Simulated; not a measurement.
Step 3 of the relaxation of Be on the Al site in wurtzite AlN, charge −1: positions (Å) and forces (eV/Å). These are PBE, PAW (plane waves to 420 eV) values and carry that method's errors. Γ-point k-points, no spin polarisation. The relaxation began from host sites, with small random moves. Other starts of this defect can end lower.

```
192
Lattice="12.5210 0.0000 0.0000 0.0000 10.8435 0.0000 0.0000 0.0000 15.0545" Properties=species:S:1:pos:R:3:forces:R:3 pbc="T T T"
Be    -0.0023     1.8064     5.0621    0.0299   -0.0098   -0.2637
Al     0.0016     3.5853     2.5453   -0.0089   -0.0176   -0.0138
Al     1.5394     0.9150     2.5455    0.0266    0.0164    0.0059
Al     1.5383     4.4799     5.0024    0.0423    0.0208   -0.0143
N      0.0003     1.8051     1.8777   -0.0123    0.0196    0.0425
N      0.0020     3.5553     4.4390   -0.0443   -0.0285    0.0276
N      1.5162     0.9301     4.4398   -0.0483    0.0194    0.0135
N      1.5607     4.5131     1.9005   -0.0305   -0.0506    0.0653
Al    -0.0011     1.8059     9.9921    0.0265   -0.0164    0.0691
Al    -0.0002     3.5830     7.4660    0.0097    0.0312    0.0677
Al     1.5398     0.9176     7.4686    0.0151   -0.0248    0.0183
Al     1.5599     4.5144    10.0062    0.0291    0.0171    0.0319
N     -0.0005     1.8046     6.8680   -0.0224    0.0058    0.0591
N      0.0004     3.6141     9.4112   -0.0241   -0.0121   -0.0602
N      1.5665     0.9018     9.4087   -0.0370    0.0375   -0.0134
N      1.5696     4.5187     6.9224   -0.0536   -0.0130   -0.0267
Al    -0.0007     1.8060    15.0392    0.0227   -0.0018   -0.0253
Al    -0.0001     3.6107    12.5187    0.0092    0.0036    0.0150
Al     1.5619     0.9032    12.5211    0.0278   -0.0109   -0.0045
Al     1.5595     4.5120    15.0460   -0.0020    0.0128   -0.0360
N      0.0004     1.8050    11.9183   -0.0200    0.0118   -0.0041
N      0.0003     3.6128    14.4312   -0.0248    0.0097    0.0160
N      1.5652     0.9015    14.4331   -0.0156    0.0206    0.0137
N      1.5656     4.5183    11.9280   -0.0232   -0.0211   -0.0308
Al    -0.0021     7.2225     5.0037    0.0474   -0.0008    0.0111
Al    -0.0007     9.0366     2.5036    0.0294    0.0043   -0.0169
Al     1.5599     6.3151     2.5040    0.0458    0.0253   -0.0287
Al     1.5391     9.9782     5.0013    0.0797   -0.0020   -0.0105
N      0.0018     7.2270     1.9003   -0.0532   -0.0031    0.0271
N     -0.0017     9.0261     4.4136   -0.0254    0.0147   -0.0249
N      1.5641     6.3123     4.4143   -0.0509   -0.0066    0.0219
N      1.5628     9.9438     1.9032   -0.0447    0.0379    0.0497
Al    -0.0020     7.2281    10.0141    0.0351    0.0211    0.0414
Al    -0.0012     9.0388     7.5045   -0.0065   -0.0338    0.0310
Al     1.5604     6.3203     7.5065    0.0567    0.0013    0.0216
Al     1.5626     9.9443    10.0051    0.0211   -0.0189    0.0472
N     -0.0014     7.2261     6.9219   -0.0234   -0.0034   -0.0286
N     -0.0020     9.0343     9.4256   -0.0004   -0.0012   -0.0384
N      1.5660     6.3270     9.4269   -0.0312   -0.0186   -0.0322
N      1.5636     9.9350     6.9208   -0.0241    0.0108   -0.0100
Al     0.0004     7.2290    15.0434    0.0160   -0.0029   -0.0417
Al    -0.0006     9.0365    12.5254    0.0284    0.0026   -0.0044
Al     1.5633     6.3221    12.5280    0.0157    0.0108    0.0060
Al     1.5616     9.9445    15.0484    0.0360    0.0114   -0.0411
N      0.0001     7.2274    11.9335   -0.0201   -0.0040   -0.0149
N      0.0011     9.0366    14.4411   -0.0278   -0.0058    0.0377
N      1.5651     6.3227    14.4436   -0.0197   -0.0063    0.0150
N      1.5654     9.9384    11.9270   -0.0219    0.0003   -0.0128
Al     3.0830     1.8043     5.0021    0.0275   -0.0055   -0.0129
Al     3.1246     3.6113     2.5023    0.0140    0.0073   -0.0154
Al     4.6859     0.9072     2.5042    0.0152   -0.0307   -0.0192
Al     4.6895     4.5169     5.0049   -0.0017   -0.0012   -0.0028
N      3.1248     1.8047     1.9011   -0.0663    0.0016    0.0709
N      3.1341     3.6171     4.4119   -0.0372   -0.0133   -0.0069
N      4.6853     0.9103     4.4161   -0.0069    0.0027   -0.0106
N      4.6941     4.5195     1.9010   -0.0034   -0.0346    0.0212
Al     3.1243     1.8054    10.0064    0.0173   -0.0114    0.0421
Al     3.1242     3.6113     7.5064    0.0662    0.0335    0.0218
Al     4.6879     0.9055     7.5081    0.0121   -0.0017    0.0119
Al     4.6948     4.5169    10.0195   -0.0098    0.0142    0.0171
N      3.1327     1.8097     6.9223   -0.0259   -0.0109   -0.0222
N      3.1337     3.6167     9.4261   -0.0335   -0.0175   -0.0175
N      4.6969     0.9024     9.4281   -0.0135    0.0190   -0.0319
N      4.6959     4.5192     6.9212   -0.0053   -0.0150   -0.0033
Al     3.1233     1.8053    15.0468   -0.0097   -0.0221   -0.0386
Al     3.1266     3.6131    12.5253    0.0124   -0.0143    0.0103
Al     4.6928     0.9044    12.5284   -0.0180   -0.0037    0.0109
Al     4.6918     4.5156    15.0432    0.0041    0.0132   -0.0265
N      3.1300     1.8063    11.9287   -0.0113    0.0050   -0.0287
N      3.1284     3.6132    14.4410   -0.0041   -0.0010    0.0334
N      4.6929     0.9032    14.4446    0.0173    0.0241    0.0150
N      4.6955     4.5178    11.9375    0.0034   -0.0057   -0.0198
Al     3.1191     7.2295     5.0043    0.0162    0.0107   -0.0036
Al     3.1210     9.0413     2.5041    0.0180   -0.0212   -0.0251
Al     4.6920     6.3267     2.4995   -0.0069   -0.0009   -0.0115
Al     4.6823     9.9468     5.0032    0.0370   -0.0186    0.0069
N      3.1266     7.2289     1.9032   -0.0129   -0.0033    0.0275
N      3.1198     9.0415     4.4145   -0.0439   -0.0107    0.0274
N      4.6931     6.3284     4.4132    0.0103    0.0108    0.0005
N      4.6928     9.9391     1.9031    0.0062    0.0200    0.0208
Al     3.1285     7.2283    10.0179    0.0056    0.0179    0.0275
Al     3.1228     9.0390     7.5061    0.0332   -0.0151    0.0274
Al     4.6933     6.3247     7.5098   -0.0091    0.0155    0.0272
Al     4.6935     9.9401    10.0178   -0.0024   -0.0068    0.0294
N      3.1303     7.2282     6.9214   -0.0331    0.0003   -0.0125
N      3.1320     9.0349     9.4272   -0.0232    0.0031   -0.0370
N      4.6958     6.3255     9.4292    0.0028   -0.0087   -0.0235
N      4.6931     9.9404     6.9204   -0.0012   -0.0100   -0.0069
Al     3.1263     7.2282    15.0447    0.0114    0.0148   -0.0204
Al     3.1269     9.0365    12.5289    0.0021    0.0094    0.0099
Al     4.6943     6.3249    12.5316   -0.0100    0.0058    0.0089
Al     4.6928     9.9408    15.0447   -0.0084   -0.0149   -0.0192
N      3.1301     7.2279    11.9366   -0.0048   -0.0067   -0.0186
N      3.1285     9.0365    14.4456   -0.0128   -0.0022    0.0100
N      4.6946     6.3255    14.4468    0.0031   -0.0039    0.0139
N      4.6945     9.9394    11.9361    0.0123   -0.0089   -0.0075
Al     6.2585     1.8064     5.0037   -0.0110    0.0071    0.0017
Al     6.2599     3.6133     2.4986   -0.0287    0.0068   -0.0119
Al     7.8343     0.9058     2.5039   -0.0375   -0.0064   -0.0211
Al     7.8309     4.5152     5.0044   -0.0462    0.0058   -0.0024
N      6.2597     1.8043     1.9036    0.0165    0.0031    0.0159
N      6.2583     3.6165     4.4115    0.0347    0.0173    0.0118
N      7.8306     0.9084     4.4152    0.0561    0.0198    0.0066
N      7.8237     4.5179     1.9006    0.0611   -0.0154    0.0233
Al     6.2603     1.8067    10.0179   -0.0099   -0.0169    0.0245
Al     6.2593     3.6142     7.5097   -0.0218   -0.0148    0.0166
Al     7.8274     0.9068     7.5050   -0.0039   -0.0145    0.0272
Al     7.8274     4.5160    10.0174   -0.0224    0.0115    0.0250
N      6.2565     1.8060     6.9210    0.0326    0.0231   -0.0118
N      6.2596     3.6144     9.4284    0.0218    0.0044   -0.0172
N      7.8227     0.9026     9.4253    0.0176    0.0173   -0.0148
N      7.8221     4.5185     6.9216    0.0455    0.0018   -0.0199
Al     6.2603     1.8046    15.0442   -0.0199    0.0027   -0.0138
Al     6.2605     3.6139    12.5310   -0.0128   -0.0023    0.0115
Al     7.8277     0.9042    12.5296   -0.0144   -0.0089   -0.0047
Al     7.8291     4.5159    15.0431   -0.0276    0.0044   -0.0389
N      6.2598     1.8067    11.9365    0.0206    0.0005   -0.0129
N      6.2601     3.6139    14.4468    0.0132    0.0007    0.0045
N      7.8262     0.9035    14.4454    0.0249    0.0095    0.0134
N      7.8245     4.5180    11.9361    0.0212   -0.0167   -0.0149
Al     6.2593     7.2322     5.0045   -0.0254    0.0153   -0.0048
Al     6.2601     9.0398     2.5007   -0.0271   -0.0104   -0.0231
Al     7.8291     6.3252     2.4993   -0.0418    0.0187   -0.0180
Al     7.8328     9.9447     5.0021   -0.0495   -0.0032    0.0184
N      6.2596     7.2297     1.9032    0.0283   -0.0062    0.0180
N      6.2568     9.0421     4.4134    0.0287   -0.0064    0.0151
N      7.8238     6.3281     4.4131    0.0550    0.0043    0.0027
N      7.8263     9.9386     1.9035    0.0326    0.0131    0.0134
Al     6.2599     7.2286    10.0200   -0.0090    0.0118    0.0293
Al     6.2592     9.0399     7.5101   -0.0292   -0.0126    0.0078
Al     7.8263     6.3264     7.5092   -0.0327   -0.0062    0.0280
Al     7.8266     9.9409    10.0161   -0.0258   -0.0197    0.0365
N      6.2584     7.2312     6.9206    0.0284   -0.0168   -0.0016
N      6.2591     9.0358     9.4286    0.0199    0.0058   -0.0193
N      7.8237     6.3256     9.4289    0.0196   -0.0113   -0.0322
N      7.8230     9.9400     6.9203    0.0195   -0.0009   -0.0244
Al     6.2608     7.2282    15.0442   -0.0175    0.0148   -0.0212
Al     6.2606     9.0376    12.5314   -0.0196   -0.0037    0.0058
Al     7.8269     6.3246    12.5305   -0.0205    0.0140    0.0059
Al     7.8290     9.9399    15.0450   -0.0297    0.0014   -0.0237
N      6.2595     7.2289    11.9387    0.0209   -0.0065   -0.0243
N      6.2603     9.0373    14.4473    0.0158   -0.0031    0.0107
N      7.8262     6.3259    14.4461    0.0217   -0.0077    0.0206
N      7.8249     9.9387    11.9353    0.0190    0.0121   -0.0076
Al     9.4367     1.8027     5.0021   -0.0667   -0.0133   -0.0227
Al     9.3953     3.6101     2.5011   -0.0084    0.0129   -0.0244
Al    10.9812     0.9170     2.5463    0.0096    0.0007    0.0014
Al    10.9819     4.4766     5.0007   -0.0005    0.0365   -0.0276
N      9.3969     1.8031     1.9014    0.0384    0.0122    0.0614
N      9.3852     3.6152     4.4098    0.0430   -0.0046    0.0161
N     11.0055     0.9316     4.4416    0.0118    0.0125   -0.0151
N     10.9606     4.5122     1.9012    0.0097   -0.0297    0.0654
Al     9.3953     1.8035    10.0070   -0.0097   -0.0084    0.0122
Al     9.3953     3.6111     7.5040   -0.0536   -0.0004    0.0400
Al    10.9796     0.9140     7.4666   -0.0041    0.0231    0.0629
Al    10.9596     4.5134    10.0069    0.0050    0.0047    0.0198
N      9.3858     1.8068     6.9209    0.0239    0.0251   -0.0165
N      9.3882     3.6137     9.4251    0.0146    0.0098   -0.0286
N     10.9549     0.9005     9.4119   -0.0037    0.0373   -0.0635
N     10.9517     4.5177     6.9201    0.0059   -0.0185   -0.0170
Al     9.3978     1.8050    15.0462    0.0018   -0.0252   -0.0331
Al     9.3931     3.6119    12.5255   -0.0063    0.0105   -0.0048
Al    10.9575     0.9037    12.5197    0.0099   -0.0129    0.0017
Al    10.9603     4.5134    15.0466    0.0385   -0.0101   -0.0503
N      9.3896     1.8058    11.9282    0.0064   -0.0007   -0.0195
N      9.3921     3.6129    14.4404    0.0034    0.0058    0.0514
N     10.9563     0.9028    14.4315   -0.0152    0.0015    0.0208
N     10.9553     4.5169    11.9278   -0.0024   -0.0082   -0.0238
Al     9.4009     7.2287     5.0036   -0.0274    0.0006    0.0110
Al     9.3995     9.0417     2.5039   -0.0175   -0.0029   -0.0252
Al    10.9598     6.3164     2.5036    0.0060    0.0057   -0.0418
Al    10.9760     9.9793     5.0005   -0.0148   -0.0286    0.0003
N      9.3930     7.2299     1.9018    0.0298   -0.0153    0.0540
N      9.3973     9.0413     4.4156    0.0446   -0.0169   -0.0053
N     10.9583     6.3114     4.4142   -0.0333   -0.0161    0.0099
N     10.9598     9.9453     1.9030   -0.0131    0.0256    0.0517
Al     9.3919     7.2286    10.0161   -0.0192    0.0107    0.0360
Al     9.3932     9.0397     7.5052    0.0110    0.0060    0.0329
Al    10.9557     6.3177     7.5062    0.0092    0.0398    0.0161
Al    10.9549     9.9440    10.0082    0.0148   -0.0242    0.0131
N      9.3889     7.2298     6.9227    0.0207   -0.0316   -0.0530
N      9.3878     9.0351     9.4259    0.0074    0.0039   -0.0261
N     10.9545     6.3258     9.4263   -0.0095   -0.0273   -0.0314
N     10.9548     9.9345     6.9194    0.0006   -0.0043   -0.0075
Al     9.3947     7.2296    15.0445   -0.0044   -0.0071   -0.0496
Al     9.3932     9.0368    12.5292   -0.0099   -0.0009   -0.0071
Al    10.9564     6.3222    12.5267    0.0071    0.0072    0.0069
Al    10.9594     9.9454    15.0473   -0.0010    0.0105   -0.0380
N      9.3897     7.2281    11.9352    0.0177   -0.0011   -0.0128
N      9.3928     9.0374    14.4447    0.0125   -0.0086    0.0265
N     10.9575     6.3236    14.4423   -0.0248   -0.0064    0.0363
N     10.9557     9.9371    11.9288   -0.0148    0.0227   -0.0190
```

The cell's energy here lies 0.009 eV above the relaxed end, reached after 5 steps.
